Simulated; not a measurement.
System: A15 Cr3Si. Method: r²SCAN-D4 (plane waves, PAW).

Settings: plane-wave cutoff 560 eV, 12×12×12 k mesh, Fermi–Dirac smearing 0.05 eV, no spin polarisation, scalar-relativistic PAW data made under PBE.

Cell (relaxed at this level):

```
CELL_PARAMETERS angstrom
      4.46848     0.00000     0.00000
      0.00000     4.46848     0.00000
      0.00000     0.00000     4.46848
ATOMIC_POSITIONS crystal
  Cr 0.25000 0.00000 0.50000
  Cr 0.50000 0.25000 0.00000
  Cr 0.50000 0.75000 0.00000
  Cr 0.75000 0.00000 0.50000
  Cr 0.00000 0.50000 0.75000
  Cr 0.00000 0.50000 0.25000
  Si 0.50000 0.50000 0.50000
  Si 0.00000 0.00000 0.00000
```

Q: What does this level give for the bulk modulus and pressure derivative B′ of the bulk modulus?

A: 
- bulk modulus: 273 GPa
- pressure derivative B′ of the bulk modulus: 4.2

The run finds no gap.

The result took about 12 core-minutes (a rough figure).

The program is a code for electronic structure.
